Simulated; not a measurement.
For α-quartz-type GeO₂ (metastable phase), revPBE (PAW) gives:

* **equilibrium lattice constant a**: 5.172 Å
* **c axis length**: 5.824 Å
* **bulk modulus**: 36.4 GPa
* **cohesive energy**: 4.55 eV/atom
* **band gap**: 3.19 eV

Problem. What does r²SCAN-D4 (plane waves, PAW) give for the same quantities?

Solution. 
- lattice constant a: 4.947 Å (falls by 4.4 %)
- lattice parameter c: 5.656 Å (falls by 2.9 %)
- bulk modulus: 41.5 GPa (rises by 14 %)
- cohesive energy: 5.02 eV/atom (increases by 0.47 eV/atom)
- band gap: 4.25 eV (goes up by 1.06 eV)

For comparison: lattice constant a 4.987 Å (measured, temperature not stated, no zero-point or thermal correction; as tabulated in Saito and Ono (2011), arXiv:1008.4998); lattice parameter c 5.652 Å (measured, temperature not stated, no zero-point or thermal correction; as tabulated in Saito and Ono (2011), arXiv:1008.4998); bulk modulus 42 GPa (measured, room temperature, no zero-point or thermal correction, from measured elastic constants; as tabulated in Sevik and Bulutay (2007), arXiv:cond-mat/0610176).

Changes are worked out from the printed values.

Unless a cell is named, each level is at its own relaxed cell (revPBE 14.99, r²SCAN-D4 13.32 Å³/atom).

Spin–orbit coupling is included only where a level's name says +SOC; with heavier elements it mostly lowers gaps and can invert bands. Density-functional gaps are differences of (generalised) Kohn–Sham levels.

Caveats: the cell is over a tenth larger than the published one: the level's own overestimate first of all, though another phase or state, or a fault of the published cell, is possible (revPBE). The program's density-functional and Hartree–Fock values are scalar-relativistic unless marked +SOC, with PAW data made under PBE.

The program is a code for electronic structure.
